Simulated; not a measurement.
Base system: a 28-atom supercell of MoP (space group P-6m2, No. 187; a = 3.206 Å, c = 3.174 Å) at its relaxed geometry.

Level of theory: PBEsol, PAW, 420 eV (no SOC).

One neutral defect a cell, atoms relaxed at fixed cell.

One change was made to it. Results:

```tsv
quantity	base	after
largest displacement of a host atom from its site in the perfect cell	–	0.01 Å
pressure	0.0 GPa	-0.1 GPa
```

### Question
Which of these changes matches the shifts?
A. Si on a P site
B. H interstitial (started 1.93 Å from the nearest host atom)
C. S on a P site

### Answer
C, S on a P site. For comparison, the pressure in the other runs: Si on a P site gives 0.8 GPa; H interstitial (started 1.93 Å from the nearest host atom) gives 1.4 GPa.

In so small a cell the defect repeats every few ångströms: this is an ordered compound, not a dilute defect. All final runs are without spin polarisation. An odd electron count without spin: Mo14P13S, Mo14SiP13 and Mo14P14H.
